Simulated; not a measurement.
Given:

End structure of the 2x2 (001) surface of NbP (cut with top plane P):

```
CELL_PARAMETERS angstrom
      6.69388     0.00000     0.00000
      0.00000     6.69388     0.00000
      0.00000     0.00000    28.00000
ATOMIC_POSITIONS crystal
  P  0.00000 0.00000 0.34887
  P  0.00000 0.50000 0.34887
  P  0.50000 0.00000 0.34887
  P  0.50000 0.50000 0.34887
  Nb 0.00000 0.25000 0.41323
  Nb 0.00000 0.75000 0.41323
  Nb 0.50000 0.25000 0.41323
  Nb 0.50000 0.75000 0.41323
  P  0.25000 0.00000 0.44893
  P  0.25000 0.50000 0.44893
  P  0.75000 0.00000 0.44893
  P  0.75000 0.50000 0.44893
  Nb 0.00000 0.00000 0.51707
  Nb 0.00000 0.50000 0.51707
  Nb 0.50000 0.00000 0.51707
  Nb 0.50000 0.50000 0.51707
  P  0.25000 0.25000 0.55138
  P  0.25000 0.75000 0.55138
  P  0.75000 0.25000 0.55138
  P  0.75000 0.75000 0.55138
  Nb 0.25000 0.00000 0.61993
  Nb 0.25000 0.50000 0.61993
  Nb 0.75000 0.00000 0.61993
  Nb 0.75000 0.50000 0.61993
  P  0.00000 0.25000 0.65255
  P  0.00000 0.75000 0.65255
  P  0.50000 0.25000 0.65255
  P  0.50000 0.75000 0.65255
```

Set-up: 28 atoms, 8.5 Å thick at the start (thin: gaps and levels are the slab's own); mesh 4x4x1; 0.1 eV smearing; dipole correction on; single point; on the structure that PBE left under its start's symmetry; no spin, no spin-orbit, no U.

Task: What is the computed work function of the top face (r2SCAN, at the PBE geometry)?

Result: 5.43 eV
